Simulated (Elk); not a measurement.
## A short convergence ladder for InAs (R3m, 2 atoms in the cell)

```xyz
2
Lattice="0.0000 3.0209 3.0209 3.0209 0.0000 3.0209 3.0209 3.0209 0.0000" Properties=species:S:1:pos:R:3 pbc="T T T"
In     0.0289     0.0289     0.0289
As     1.5105     1.5105     1.5105
```

Base method: LDA (PW92), all-electron FP-LAPW, Elk's shipped species files, APW+lo basis with extra local orbitals run with Elk.

Base settings: rgkmax = 8; swidth = 0.00183747 Ha; ngridk = 3 3 3; gmaxvr = 16 1/bohr; nxlo = 2; lorbcnd = true; rmtscf = 0.91; lmaxi = 2; maxscl = 100.

**The k-point mesh**

The second cell is the first with its lattice scaled by 0.98.

Only quantities that move along the ladder and can be compared are tabulated.

| ngridk | free energy less the last step's (meV/atom) | energy of the compressed cell less the first (meV/atom) |
|---|---|---|
| 2 2 2 | 992.10 | 82.18 |
| 3 3 3 | 232.32 | 36.29 |
| 4 4 4 | 68.85 | 20.00 |
| 6 6 6 | 8.40 | 14.57 |
| 8 8 8 | 0.00 | 13.52 |

Coarsest ngridk that holds the energy of the compressed cell less the first within 2 meV/atom: not settled: the last two steps still differ by 1.0 meV/atom, over half the tolerance, so the ladder does not show it.

Coarsest ngridk that holds the free energy within 5 meV/atom: not settled: the last two steps still differ by 8.4 meV/atom, over half the tolerance, so the ladder does not show it.

On the base run: the starting cell has typed, rounded lattice constants, without a prior relaxation at this level. Its lattice was rescaled by up to half a per cent. One atom was moved a little off its site on purpose. Values depend on the basis (sphere radii, cutoffs, local orbitals), which need not be converged. The run gives no clean gap (levels at the Fermi energy touch, overlap or are partly filled at this smearing), which alone does not show that the compound is a metal. Without a gap this mesh is coarse (it stands for a supercell whose shortest vector is 13 Å).
